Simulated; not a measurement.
```
CELL_PARAMETERS angstrom
      3.79223     0.00000     0.00000
      1.89612     3.28417     0.00000
      0.00000     0.00000    18.13697
ATOMIC_POSITIONS crystal
  Se 0.66667 0.66667 0.41368
  Zr 0.00000 0.00000 0.50000
  Se 0.33333 0.33333 0.58632
```

No spin polarisation.

All numbers come from r2SCAN+rVV10/PAW, scalar-relativistic without spin-orbit coupling. Settings: 10×10×1 k-points, 0.05 eV Fermi–Dirac smearing. The cell is a slab with vacuum along z.

Predict the gap character, valence-band top at Γ and band gap.

The gap character is indirect, Γ → M and the valence-band top at Γ (three highest levels, from the VBM) comes out as 0.00, 0.00, -1.10 eV. The band gap is 0.84 eV.

No phonon test of stability was made. The cell was made from ZrSe2 in the CdI2 type structure (space group P-3m1, No. 164; layered, stacked along the Cartesian z axis) by this change: a free-standing slab of 1 layer (3 atoms, 3 a layer) is cut normal to the stacking axis, with 15 Å of vacuum and the in-plane cell relaxed.
